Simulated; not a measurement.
# CdS (Fm-3m, No. 225, 4 atoms in the cell; start mp-1181862; rocksalt structure, the high-pressure phase; at ambient pressure CdS is wurtzite): properties by level of theory

```csv
level (code),lattice parameter a (Å),cohesive energy (eV/atom)
PBEsol,5.397,2.84
PBE-D3(BJ),5.421,2.81
r²SCAN,5.454,2.74
r²SCAN+rVV10,5.428,2.95
```

Caveats: the relaxation could not lower the start's symmetry, so the cell can be a saddle point above a distorted one (PBEsol, PBE-D3(BJ), r²SCAN, r²SCAN+rVV10). The program's density-functional and Hartree–Fock values are scalar-relativistic unless marked +SOC, with PAW data made under PBE.

Computed values are for the static lattice.

A start named mp-… is a Materials Project structure, which need not be a measured phase.

The program is a quantum-chemistry and plane-wave code.
